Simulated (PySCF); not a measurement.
PySCF 2.14.0, R2SCAN/def2-svp, df: Hf(Cl)(NMe2)(Me)2 (C[N](C)[Hf]([CH3])([CH3])[Cl]), 19 atoms. The geometry is a generated start, not checked to be a minimum at this level.

| Quantity | Result |
|---|---|
| task | energy |
| method | r2scan |
| basis | def2-svp |
| two-electron scheme | density fitting |
| mol.max_memory | 3000 MB |
| mf.max_cycle | 100 |
| mf.init_guess | minao (default) |
| mf.DIIS | CDIIS (default) |
| mf.diis_space | 8 (default) |
| mf.conv_tol | 1e-09 (default) |
| mf.grids.level | 3 (default) |
| effective core potentials | those of the basis set, past Kr |
| basis functions | 180 |
| grid points | 230744 |

```xyz
19

Hf    -0.4670     0.4381    -0.8189
Cl     0.1522     2.1226    -2.3606
N      1.2684    -0.3392    -0.1488
C      1.0454    -1.4096     0.8084
C      2.0021     0.7487     0.4812
H      2.0014    -1.8090     1.1731
H      0.4705    -1.0711     1.6936
H      0.5037    -2.2251     0.3196
H      1.5259     1.0785     1.4250
H      3.0249     0.4310     0.7271
H      2.0689     1.5951    -0.2122
C     -1.6110    -1.2108    -1.7932
H     -2.3466    -0.8197    -2.5104
H     -2.1663    -1.8375    -1.0844
H     -0.9507    -1.8834    -2.3593
C     -1.4963     1.4015     0.9173
H     -1.0053     2.3563     1.1590
H     -1.4651     0.7956     1.8324
H     -2.5551     1.6382     0.7513
```

Charge 0 and multiplicity 1 are set for this test and not shown to be the ground state.

One run each on 2 threads, 1 BLAS thread. Values of level_shift (Hartree) tried: 0 (default), 0.1, 0.3, 1.

Q: Predict the course of the Fock builds along this series.

A: Fewest Fock builds, within one of each other: 0 (default) with 13, 0.1 with 13. The count rises to 44 at 1. All converge to one solution.

```tsv
level_shift (Hartree)	Fock builds	end
0 (default)	13	same solution
0.1	13	same solution
0.3	17	same solution
1	44	same solution
```
